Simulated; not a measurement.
Input:

```xyz
2
Lattice="0.0000 3.2549 3.2061 3.2549 0.0000 3.2061 3.2549 3.2549 0.0000" Properties=species:S:1:pos:R:3 pbc="T T T"
Hg     0.0000     0.0000     0.0000
Te     1.6274     1.6274     1.6030
```

No spin polarisation.

Level of theory: PBEsol, without spin-orbit coupling. k-mesh 9×9×9 (Γ-centred); smearing 0.05 eV (Fermi–Dirac).

Question: Predict the pressure, band gap and space group.

Answer: The pressure (mean of the normal stresses, compression positive) comes out as 0.7 GPa. The band gap comes out as zero. The space group is I-4m2 (No. 119).

Spin-orbit coupling, missing from the scalar runs, can matter with Hg and Te. The cells carry an imposed strain or load. Stability against distortions was not tested. The final runs are not spin-polarised. The cell was made from HgTe in the zinc blende structure (space group F-43m, No. 216) by this change: uniaxial strain ε_zz = −1.50 %. Gaps under 0.05 eV, about the width of the smearing, are given as zero; here the strain splits the degenerate levels at Γ and leaves about 0.04 eV between the filled and empty bands. Unstrained HgTe has no gap in experiment either: it is a semimetal with an inverted band order.
